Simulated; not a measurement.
Cost and result by functional for the adsorption energy of NH2 on the 1x1 (111) surface of fcc Al, one in a 2x2 cell, started at the site 'bridge Al-Al (span 2.9 Å)', in the program (plane waves, PAW). Single points on the PBE structure, on one kind of machine; costs are rough ratios of the slab run's core time (references not counted) to the cheapest single point. r2SCAN's cost holds its higher cutoff (500 against 420 eV). Differences are taken against r2SCAN for comparison alone: no measured value is at hand, so the table doesn't rank accuracy.

Model: 19-atom slab, 7.0 Å thick at the start under the adsorbate (thin: gaps and levels are the slab's own), 6x6x1 mesh, Fermi-Dirac 0.1 eV, dipole correction, 8 atoms held, the rest relaxed; no symmetry held; spin-polarised, no spin-orbit, no U, no dispersion correction. The starting moment vanished. At the end it is bonded to 2 Al. In PBE it is, or lies within 0.03 eV of, the lowest of the starts that converged. These notes are the PBE run's. r2SCAN: The program's check for a lower electronic state was not made. Adsorption energies are against NH3(g) − ½ H2(g). A negative adsorption energy means that the adsorbate is more stable on the surface than in its reference.

```
functional                     relative cost  adsorption energy (eV)  less r2SCAN (eV)
-----------------------------  -------------  ----------------------  ----------------
RPBE                                       1                   -0.18              0.32
r2SCAN                                     2                   -0.49              0.00
PBE (the relaxed run's value)              –                   -0.36              0.14
```

The values span 0.32 eV, while the single points' costs differ by a factor of roughly 2. Differences are of unrounded values.

The program is a code for electronic structure.
